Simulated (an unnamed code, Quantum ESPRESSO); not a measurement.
An unnamed-code input for a self-consistent single point of BaS2 (P1, 6 atoms in the cell) (DFT, PBEsol, plane waves, PAW files made with PBE):

Unnamed-code input:
```yaml
# BaS2
crystal:
  lattice:
    - [4.591962, -2.355606, 0.000000]
    - [4.591962, 2.355606, 0.000000]
    - [-4.183826, 0.000000, 7.880473]
  atoms:
    - { symbol: Ba, position_ang: [3.480818, 1.625029, 1.962577] }
    - { symbol: Ba, position_ang: [1.449084, -1.648663, 5.922703] }
    - { symbol: S, position_ang: [-0.996725, -0.726858, 7.712713] }
    - { symbol: S, position_ang: [6.009754, 0.743408, 0.093289] }
    - { symbol: S, position_ang: [3.979489, -0.691467, 4.102606] }
    - { symbol: S, position_ang: [1.077884, 0.698553, 3.847538] }
basis:
  ecutwfc: 420.0
kpoints:
  mp_grid:
    grid: [4, 4, 2]
hamiltonian:
  xc: pbesol
  pseudopotentials:
    paw: { folder: ./paw }
    kind: paw
scf:
  occupations:
    method: fermi_dirac
    width: 0.01
output:
  forces: true
  eigenvalues: true
  stress: true
```

Question: Translate this input to Quantum ESPRESSO.

Answer: This is the input that was run; spellings and numerical settings could be chosen otherwise.

```fortran
&control
 calculation = 'scf'
 outdir = './tmp'
 pseudo_dir = './'
 verbosity = 'high'
 tprnfor = .true.
 tstress = .true.
/
&system
 ibrav = 0
 nat = 6
 ntyp = 2
 ecutwfc = 60
 occupations = 'smearing'
 smearing = 'fd'
 degauss = 0.000734986
/
&electrons
 conv_thr = 1.0e-11
 mixing_beta = 0.5
/
ATOMIC_SPECIES
Ba   137.3270  Ba.upf
S     32.0600  S.upf
ATOMIC_POSITIONS angstrom
Ba    3.4808177381    1.6250289327    1.9625766373
Ba    1.4490839359   -1.6486627277    5.9227034512
S    -0.9967246694   -0.7268575654    7.7127134908
S     6.0097539972    0.7434080532    0.0932890394
S     3.9794886689   -0.6914669409    4.1026057657
S     1.0778839214    0.6985526037    3.8475384961
K_POINTS automatic
4 4 2  0 0 0
CELL_PARAMETERS angstrom
   4.5919620000    -2.3556060000     0.0000000000
   4.5919620000     2.3556060000     0.0000000000
  -4.1838260000     0.0000000000     7.8804730000
```

Basis, cutoffs, solver keys and any potentials are the target program's own. This input uses DFT, PBEsol, plane waves, PseudoDojo standard norm-conserving (PBESOL) pseudopotentials.

The starting cell comes from a database of computed structures (which also holds hypothetical and non-ambient phases and stackings), without a prior relaxation at this level. Its atoms were displaced at random from the sites of space group no. 15. For this run, on top of that: lattice scaled by 0.98.
